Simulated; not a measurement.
System: LaI3 (Cmcm, No. 63; cell taken from a computed entry). Method: PBE0 (PAW).

Numerical settings: plane-wave cutoff 500 eV, 6×6×2 k mesh (along the axes of the cell as run), gaussian smearing 0.02 eV, scalar-relativistic PAW data made under PBE.

Cell (relaxed with r²SCAN):

```
LaI3
1.0
    2.22645    -7.31850     0.00000
    2.22645     7.31850     0.00000
    0.00000     0.00000    10.17482
La I
2 6
Direct
  0.25784   0.74216   0.25000
  0.74216   0.25784   0.75000
  0.64841   0.35159   0.43403
  0.35159   0.64841   0.56597
  0.35159   0.64841   0.93403
  0.64841   0.35159   0.06597
  0.08529   0.91471   0.75000
  0.91471   0.08529   0.25000
```

Question: Estimate the band gap that the calculation returns.

Answer: 
band gap: 3.54 eV (on the SCF k mesh)

Note: cell and atoms aren't relaxed at this level (largest force component 0.12 eV/Å, pressure -0.3 GPa).

Spin–orbit coupling is not included; with these elements it can move the gap by several tenths of an eV or more.

Static lattice: no zero-point or thermal effects.
